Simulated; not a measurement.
Start from HfO$_{2}$ (space group P4_2/nmc, No. 137; a = 3.568 Å, c = 5.167 Å). Axes: x, y, z lie along a, b, c of the conventional cell.

Level of theory: PBEsol (PAW; 420 eV plane waves; no SOC), earlier PAW set.

Now apply this change: uniaxial strain ε_yy = −1.25 %, all other strain components held at zero, atoms relaxed at fixed cell.

**Question.** Predict the stress tensor and what it implies for the stiffness.

**Answer.** Stress of the strained cell less that of the base (GPa, compression positive):
```
   3.09    0.00    0.00
   0.00    5.02    0.00
   0.00    0.00    1.00
```

Then −Δσ_ii/ε with ε = -0.0125 gives secant stiffness values (nonlinear terms included at this strain): C22 ≈ 402 GPa, C12 ≈ 247 GPa and C23 ≈ 80 GPa.

No phonon test of stability was made. This is not the structure that HfO2 has at room temperature and ambient pressure.
